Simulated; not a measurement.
Base system: GaN in the zinc blende structure (space group F-43m, No. 216; a = 4.4979 Å).

The other end (x = 1) is InN in the zinc blende structure (space group F-43m, No. 216): 15.62 Å³/atom, gap zero; this end may not be an ambient phase.

All numbers come from r2SCAN (PAW, spin-orbit coupling left out).

In replaces a fraction x of Ga; each row is one arrangement (x, atoms in the cell, starting space group or random), fully relaxed.

One change was made to it. Results:

| quantity | base | after |
|---|---|---|
| band gap | 2.17 eV | 0.35 eV |
| valence-band top at Γ (three highest levels, from the VBM) | 0.00, 0.00, 0.00 eV | 0.00, -0.08, -0.13 eV |
| volume per atom | 11.37 Å³ | 14.07 Å³ |
| mixing energy (to 0.01 eV only: unlike meshes or grids) | – | +0.03 eV/atom |

### Question
Name the change that was made.
A) x(In) = 0.25, 8 atoms, P-4m2
B) x(In) = 0.75, 8 atoms, P-4m2
C) x(In) = 0.667, 6 atoms, Imm2
D) x(In) = 0.75, 8 atoms, Pmm2
E) x(In) = 0.5, 8 atoms, Cm

### Answer
C, x(In) = 0.667, 6 atoms, Imm2. For comparison, the band gap in the other runs: x(In) = 0.75, 8 atoms, P-4m2 gives 0.19 eV; x(In) = 0.5, 8 atoms, Cm gives 0.67 eV; x(In) = 0.75, 8 atoms, Pmm2 gives 0.20 eV; x(In) = 0.25, 8 atoms, P-4m2 gives 1.24 eV.

Each cell is one ordered arrangement of few atoms, which overstates ordering effects compared with a random alloy. No phonon test of stability was made. The final runs are not spin-polarised. This is not the structure that GaN has at room temperature and ambient pressure. This is not the structure that InN has at room temperature and ambient pressure. A zero or small gap of InN and In3GaN4 can be the functional's error rather than a property of the material.
